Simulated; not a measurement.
Harmonic thermodynamics of CsH in the rock salt structure

Per mole of formula units at the relaxed static volume; finite displacements on a 6×6×6 mesh, PBEsol functional, plane-wave PAW, k mesh 6×6×6; sums on an interpolated 12×12×12 mesh. The cell is a database entry relaxed within its symmetry; it need not be the phase found at ambient conditions. Zero-point energy 10.10 kJ/mol.

```
T (K)  F_vib (kJ/mol)  S (J/mol/K)  C_V (J/mol/K)
-----  --------------  -----------  -------------
100              8.13         37.8           25.1
150              5.96         48.7           29.2
200              3.29         57.7           33.7
250              0.21         65.6           37.4
300               [?]          [?]            [?]
400            -11.15         84.8           43.6
600            -30.05        103.2           46.8
800            -52.12        116.9           48.1
1000           -76.61        127.7           48.7
```

Question: Some entries are withheld; supply them.

Answer: 
- 300, F_vib (kJ/mol): -3.26
- 300, S (J/mol/K): 72.7
- 300, C_V (J/mol/K): 40.1

No phase change or melting is allowed for: the numbers belong to this structure as given.
